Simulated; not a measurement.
Some atoms of an NVE trajectory of Al3Sc (Cu3Au type, fully ordered), cell Sc8Al24, with the crystal as the starting point [in the run: it stayed crystalline; mean temperature 772 K (target 800 K); density 2.91 g/cm³, volume +4 % from the start crystal's]; time step 2.0 fs, velocity Verlet. Computed with PBE (plane waves, PAW). On the run's last frame a denser k-mesh moved the forces by 0.041 eV/Å rms, the static pressure by -0.03 GPa and the free energy by 8 meV/atom, which is about how far such values are converged.

| atom | mass (u) | x y z (Å) | v (Å/fs) | F (eV/Å) |
|---|---|---|---|---|
| Al3 | 26.982 | 1.96673 2.45639 -0.76786 | -0.008376 0.001555 -0.000876 | 0.6166 0.0795 0.5741 |
| Al11 | 26.982 | 1.85430 6.69990 -0.71437 | -0.003810 -0.004235 -0.010740 | 1.6279 -0.0204 0.0688 |
| Al15 | 26.982 | 1.98551 6.46102 3.53313 | -0.002180 -0.002359 -0.005642 | 0.8566 0.4601 0.0073 |
| Sc16 | 44.956 | 0.12715 4.42446 3.37723 | 0.003962 -0.002795 0.004327 | -1.0653 1.1777 1.8258 |
| Al29 | 26.982 | 4.18154 6.60350 5.38997 | -0.000885 0.000472 -0.002807 | -0.0030 -0.3622 0.8637 |
| Al30 | 26.982 | 6.16226 4.52950 5.52542 | -0.003221 -0.001485 -0.002473 | 0.6596 -0.2302 0.1654 |

**Question.** Give their positions one step later.

**Answer.** x' = x + vΔt + FΔt²/(2m), with 1 eV/(Å·u) = 0.0096485 Å/fs².
| atom | x' y' z' (Å) |
|---|---|
| Al3 | 1.95042 2.45956 -0.76920 |
| Al11 | 1.84784 6.69142 -0.73580 |
| Al15 | 1.98177 6.45664 3.52185 |
| Sc16 | 0.13462 4.41937 3.38667 |
| Al29 | 4.17977 6.60418 5.38498 |
| Al30 | 6.15629 4.52637 5.52060 |
